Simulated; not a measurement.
A bare Ni wire along [110], 19 atoms a period, relaxed period 2.431 Å, atoms relaxed at each strain.

```tsv
strain	energy (meV a period)	axial force (nN)
-0.015	+47.0	-4.25
+0.015	+40.9	+3.52
```

Calculation: PBE (plane waves to 420 eV, PAW). Mesh 1×1×26. Collinear spin, started with parallel moments, and moments remain. It repeats along c; a and b span vacuum. An idealised model, cut from the bulk lattice. Only distortions within the start's symmetry and period were free. No Hubbard term is applied. Fermi–Dirac width 0.05 eV. Buckling under compression is shut out by symmetry and the short period. Energies are free energies at a Fermi–Dirac width of 0.05 eV, from the unstrained cell.

Largest distance between nuclei across the axis 9.7 Å.

### Question
Work out the axial stiffness dF/dε in two ways, and what it means for a modulus.

### Answer
From the forces: (+3.52 − (-4.25))/0.030 = 259 nN. From the energies: (E₊ + E₋)/(ε² c) = 0.0879 eV/(0.015² × 2.431 Å) = 160.7 eV/Å = 257 nN. The two agree to within 1 %. A modulus needs an area, which is a convention at this size: a disc as wide as the nuclei (9.7 Å) gives 350 GPa, one 2.5 Å wider 222 GPa.
